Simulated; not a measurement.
The parent structure is BaF2 in the fluorite structure (space group Fm-3m, No. 225).

```
BaF2
1.0
    0.00000     3.06871     3.06871
    3.06871     0.00000     3.06871
    3.06871     3.06871     0.00000
Ba F
1 2
Cartesian
  0.00000   0.00000   0.00000
  1.53435   1.53435   1.53435
  4.60306   4.60306   4.60306
```

Cartesian axes are those of the cell as printed.

Method: PBEsol (plane waves to 420 eV, PAW, no spin-orbit coupling).

Before the change:

| Property | Value |
|---|---|
| Band gap | 6.83 eV |

Modification: a free-standing slab of 3 layers (9 atoms, 3 a layer) is cut normal to [111], with 15 Å of vacuum and the in-plane cell held at bulk.

Q: What does the calculation give for the excess energy per area of both faces and band gap after the change?

A: The excess energy per area of both faces (slab less bulk energy over the cell's area: twice a surface energy) amounts to 0.61 J/m²; the band gap decreases by 0.512 eV, from 6.83 eV to 6.31 eV.

The excess energy carries the mismatch between the slab's and the bulk's meshes. No phonon test of stability was made.

The program is a first-principles code.
